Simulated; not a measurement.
Consider TlBiS₂ (space group R-3m, No. 166; a = 4.0853 Å, c = 21.6959 Å (hexagonal axes)). Axes: x lies along a and z along c of the hexagonal cell.

Computed with DFT with PBEsol, PAW potentials and a 420 eV plane-wave cutoff, without spin-orbit coupling.

It is then changed as follows: uniaxial strain ε_zz = −1.20 %, all other strain components held at zero, atoms relaxed at fixed cell.

### Question
Predict the stress tensor and what it implies for the stiffness.

### Answer
Stress of the strained cell less that of the base (GPa, compression positive):
```
   0.44    0.00    0.00
   0.00    0.44    0.00
   0.00    0.00    0.78
```

Then −Δσ_ii/ε with ε = -0.0120 gives relaxed-ion elastic constants: C33 ≈ 65 GPa, C13 ≈ 37 GPa and C23 ≈ 37 GPa.

Whether these cells are dynamically stable was not tested.
